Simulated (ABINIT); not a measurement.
**Several settings converged on MoS2 (R3m, 3 atoms in the cell)**

```yaml
crystal:
  lattice:
    - [1.60011, 0.92382, 6.51451]
    - [-1.60011, 0.92382, 6.51451]
    - [0.00000, -1.84765, 6.51451]
  atoms:
    - { symbol: Mo, position: [0.00234, 0.00234, 0.00234] }
    - { symbol: S, position: [0.41294, 0.41294, 0.41294] }
    - { symbol: S, position: [0.25330, 0.25330, 0.25330] }
```

Base method: PBE, PAW (JTH v2.0 PBE PAW) (plane waves; ABINIT).

Base settings: pseudos = [Mo.GGA_PBE-JTH.xml, S.GGA_PBE-JTH.xml]; ecut = 21 Ha; pawecutdg = 42 Ha; ixc = 11; occopt = 3; tsmear = 0.01 eV; ngkpt = 4 4 4; nshiftk = 1; shiftk = 0 0 0; potentials = JTH v2.0 PBE PAW.

The count of work is k-points × plane waves × bands × iterations; it is no time. 

**The k-point mesh**

Only quantities that move along the ladder and can be compared are tabulated.

These are the values that this program gave, and no reference: the one-centre exchange-correlation terms come from a truncated expansion.

| ngkpt | free energy less the last step's (meV/atom) | pressure (GPa) | largest difference of a force vector from the last step's (eV/Å) | count of work / last |
|---|---|---|---|---|
| 2 2 2 | 278.32 | 1.67 | 0.614 | 0.0086 |
| 4 4 4 | -17.75 | -0.82 | 0.029 | 0.056 |
| 5 5 5 | 0.22 | -0.46 | 0.006 | 0.077 |
| 7 7 7 | -0.12 | -0.48 | 0.001 | 0.19 |
| 8 8 8 | 0.07 | -0.47 | 0.000 | 0.28 |
| 10 10 10 | -0.01 | -0.48 | 0.000 | 0.47 |
| 13 13 13 | 0.00 | -0.48 | 0.000 | 1.0 |

Coarsest ngkpt that holds the free energy within 0.5 meV/atom of the last step, with all finer ones: 5 5 5, at 0.077 of the last step's count of work; the step before is off by 18 meV/atom.

Coarsest ngkpt that holds the pressure within 0.5 GPa of the last step, with all finer ones: 4 4 4, at 0.056 of the last step's count of work; the step before is off by 2.1 GPa.

Coarsest ngkpt that holds the forces within 0.005 eV/Å of the last step, with all finer ones: 7 7 7, at 0.19 of the last step's count of work; the step before is off by 0.006 eV/Å.

**The width of Fermi-Dirac smearing**

The mesh stays at the base's, so the ladder's end is converged at best in this setting alone.

MoS2 is a semiconductor, so once the width is small against the gap, the occupations and the free energy hardly change any more.

Only quantities that move along the ladder and can be compared are tabulated; pressure and forces are left out.

These are the values that this program gave, and no reference: the one-centre exchange-correlation terms come from a truncated expansion.

```tsv
tsmear	free energy less the last step's (meV/atom)
1 eV	-639.00
0.5 eV	-68.29
0.2 eV	-1.03
0.1 eV	-0.01
0.02 eV	0.00
```

Widest tsmear that holds the free energy within 5 meV/atom of the last step, with all finer ones: 0.2 eV; the step before is off by 68 meV/atom.

On the base run: the starting cell comes from a database of computed structures (which also holds hypothetical and non-ambient phases and stackings), without a prior relaxation at this level. Its lattice was rescaled by up to half a per cent. One atom was moved a little off its site on purpose. Spin polarisation is off. In the base run, forces exceed 1 eV/Å.
